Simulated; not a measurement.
Worked example: self-consistent single point of a (110) slab of CsAu (cut from a parent of space group no. 221; 8 atoms in the cell) in the unnamed code.

Level of theory: LDA (PW92), default PAW files made with PBE (plane waves; the unnamed code).

```yaml
crystal:
  lattice:
    - [4.30426, 0.00000, 0.00000]
    - [0.00000, 6.08715, 0.00000]
    - [0.00000, 0.00000, 23.13070]
  atoms:
    - { symbol: Cs, position: [0.00000, 0.50000, 0.30263] }
    - { symbol: Au, position: [0.50000, 0.00000, 0.30263] }
    - { symbol: Cs, position: [0.00000, 0.00000, 0.43421] }
    - { symbol: Au, position: [0.50000, 0.50000, 0.43421] }
    - { symbol: Cs, position: [0.00000, 0.50000, 0.56579] }
    - { symbol: Au, position: [0.50000, 0.00000, 0.56579] }
    - { symbol: Cs, position: [0.00000, 0.00000, 0.69737] }
    - { symbol: Au, position: [0.50000, 0.50000, 0.69737] }
```

Reference input (self-consistent single point, DFT, LDA (PW92), plane waves, default PAW files made with PBE): basis.ecutwfc = 420 eV; kpoints.mp_grid.grid = 4 3 1; hamiltonian.xc = lda; hamiltonian.pseudopotentials = {kind: paw} (the program's default PAW files); scf.occupations.method = fermi_dirac; scf.occupations.width = 0.02 eV. This run's input differs from it in these lines:

Unnamed-code input:
```diff
@@ -18,3 +18,3 @@
 kpoints:
-  mp_grid: { grid: [4, 3, 1] }
+  mp_grid: { grid: [12, 9, 1] }
 hamiltonian:
```

Output (repeated stretches shortened):

```
SCF iter   1: F=—  HF=-73479.485422 eV  |F-HF|=—  |Δ(HF+E_count)|=         —  Δρ=2.68e-3  dr2=6.20e-2  ethr=1.77e-3  ⟨swp⟩=10.3  Hψ=11670  notcnv=0  defer=10
all-band conjugate gradients solve this SCF's bands
preconditioner: auto → Resta (q_TF=auto, 2.059 Å⁻¹)
SCF iter   2: F=—  HF=-73479.474345 eV  |F-HF|=—  |Δ(HF+E_count)|=   1.11e-2  Δρ=1.32e-3  dr2=1.03e-2  ethr=5.53e-5  ⟨swp⟩=2.7  Hψ=4284  notcnv=0  defer=221
   [... lines left out ...]
SCF iter   5: F=—  HF=-73479.472664 eV  |F-HF|=—  |Δ(HF+E_count)|=   1.04e-4  Δρ=3.24e-5  dr2=1.06e-5  ethr=6.16e-8  ⟨swp⟩=2.1  Hψ=3483  notcnv=0  defer=221
SCF iter   6: F=—  HF=-73479.472664 eV  |F-HF|=—  |Δ(HF+E_count)|=   4.14e-7  Δρ=8.62e-6  dr2=5.45e-7  ethr=9.44e-9  ⟨swp⟩=2.0  Hψ=3682  notcnv=0  defer=221
SCF iter   7: F=—  HF=-73479.472664 eV  |F-HF|=—  |Δ(HF+E_count)|=   2.26e-7  Δρ=3.50e-6  dr2=1.39e-7  ethr=8.93e-11  ⟨swp⟩=13.7  Hψ=11822  notcnv=0
SCF iter   8: F=-73479.472664 eV  HF=-73479.472664 eV  |F-HF|=5.33e-9  |Δ(HF+E_count)|=   1.25e-8  Δρ=1.15e-6  dr2=1.28e-8  ethr=8.93e-11  ⟨swp⟩=4.4  Hψ=7496  notcnv=0
SCF 1 converged in 8 iterations: F = -73479.472664 eV  dr2 = 1.28e-8
Free energy (F): -73479.472664 eV
Internal energy: -73479.472664 eV  (E = F + TS)
E sigma→0 (E₀):  -73479.472664 eV
Fermi energy:    1.910709 eV
--- Forces (eV/Å), atoms counted from 1 ---
  atom   1  Cs     0.00000000    -0.00000000     0.18802873
  atom   2  Au    -0.00000000    -0.00000000     0.26677085
  atom   3  Cs    -0.00000000    -0.00000000    -0.03283112
  atom   4  Au     0.00000000    -0.00000000    -0.04256469
  atom   5  Cs     0.00000000    -0.00000000     0.03283112
  atom   6  Au    -0.00000000    -0.00000000     0.04256469
  atom   7  Cs    -0.00000000    -0.00000000    -0.18802873
  atom   8  Au     0.00000000    -0.00000000    -0.26677085
--- Stress (GPa, compression-positive) ---
       -1.142438      -0.000000       0.000000
       -0.000000      -1.696886      -0.000000
        0.000000      -0.000000      -1.037105
  P = ⅓ Tr σ = -1.2921 GPa (-12.921 kbar)
  The stress holds the Pulay correction. Without it, at fixed plane waves, as pw.x and ABINIT print it: P = -1.2952 GPa
```

The run converged in 8 iterations. Against the reference run the free energy drops by 2.3 meV/atom, the largest force moves little (0.265 to 0.267 eV/Å) and the gap on the mesh goes from 1.416 to 1.398 eV.

The starting cell comes from a database of computed structures (which also holds hypothetical and non-ambient phases and stackings), without a prior relaxation at this level. The slab is cut from that crystal, and its faces are unrelaxed. Its lattice was rescaled by up to half a per cent. Spin-orbit coupling is off.

Cost on one core of a shared machine: roughly 2 min.
